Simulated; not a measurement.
**SrF2: thickness series**

Start from SrF2 in the fluorite structure (space group Fm-3m, No. 225).

```
SrF2
1.0
    0.00000     2.92864     2.92864
    2.92864     0.00000     2.92864
    2.92864     2.92864     0.00000
Sr F
1 2
Cartesian
  0.00000   0.00000   0.00000
  1.46432   1.46432   1.46432
  4.39296   4.39296   4.39296
```

Cartesian axes are those of the cell as printed.

Free-standing slabs (3 atom(s) a layer) normal to [111] with 15 Å of vacuum; in-plane cell held at bulk.

Levels (PAW): PBE (420 eV, no SOC); r2SCAN (500 eV, no spin-orbit coupling).

The base cell above is that of PBE; each level relaxes its own structures.

```json
[
 {"case": "1 layer", "shift of the gap caused by the change, PBE": "-0.90 eV", "shift of the gap caused by the change, r2SCAN": "___"},
 {"case": "2 layers", "shift of the gap caused by the change, PBE": "-0.55 eV", "shift of the gap caused by the change, r2SCAN": "-0.43 eV"},
 {"case": "3 layers", "shift of the gap caused by the change, PBE": "-0.49 eV", "shift of the gap caused by the change, r2SCAN": "-0.38 eV"},
 {"case": "4 layers", "shift of the gap caused by the change, PBE": "-0.45 eV", "shift of the gap caused by the change, r2SCAN": "___"},
 {"case": "5 layers", "shift of the gap caused by the change, PBE": "-0.43 eV", "shift of the gap caused by the change, r2SCAN": "-0.34 eV"},
 {"case": "6 layers", "shift of the gap caused by the change, PBE": "-0.42 eV", "shift of the gap caused by the change, r2SCAN": "___"}
]
```

Q: What belongs in the blanks?

A: 
- 1 layer, shift of the gap caused by the change, r2SCAN: -0.74 eV
- 4 layers, shift of the gap caused by the change, r2SCAN: -0.35 eV
- 6 layers, shift of the gap caused by the change, r2SCAN: -0.33 eV

PBE lies below r2SCAN in every row, by the most at 1 layer. They put the cases in the same order.

No phonon test of stability was made.
